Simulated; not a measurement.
## NaNbO3 under a change: O → N

The reference is NaNbO₃ in the cubic perovskite structure (space group Pm-3m, No. 221; a = 3.9483 Å; a model cell).

It is then changed as follows: N takes the place of O on all its sites; the structure is relaxed again.

Method: r2SCAN, no spin-orbit coupling. Γ-centred 12×12×12 mesh, Fermi–Dirac width 0.05 eV, for the changed cell.

```json
[
 {"quantity": "volume per atom", "base": "12.31 Å³", "changed": "13.57 Å³", "shift": "+1.26 Å³"},
 {"quantity": "density", "base": "4.42 g/cm³", "changed": "3.86 g/cm³", "shift": "-0.56 g/cm³"},
 {"quantity": "lattice parameter a", "base": "3.948 Å", "changed": "4.079 Å", "shift": "+0.1304 Å"},
 {"quantity": "space group", "base": "Pm-3m (No. 221)", "changed": "Pm-3m (No. 221)", "shift": "–"},
 {"quantity": "band gap", "base": "2.09 eV", "changed": "zero", "shift": "–"}
]
```

Final structure:

```xyz
5
Lattice="4.0787 0.0000 0.0000 0.0000 4.0787 0.0000 0.0000 0.0000 4.0787" Properties=species:S:1:pos:R:3 pbc="T T T"
Na     0.0000     0.0000     0.0000
Nb     2.0394     2.0394     2.0394
N      0.0000     2.0394     2.0394
N      2.0394     2.0394     0.0000
N      2.0394     0.0000     2.0394
```

No phonon test of stability was made. As relaxed here, NaNbN3 is a hypothetical phase, not in the database extracts checked. All final runs are without spin polarisation. An odd electron count without spin: NaNbN3. Many cubic perovskites are stable only at high temperature; tilts and polar distortions were not tested.
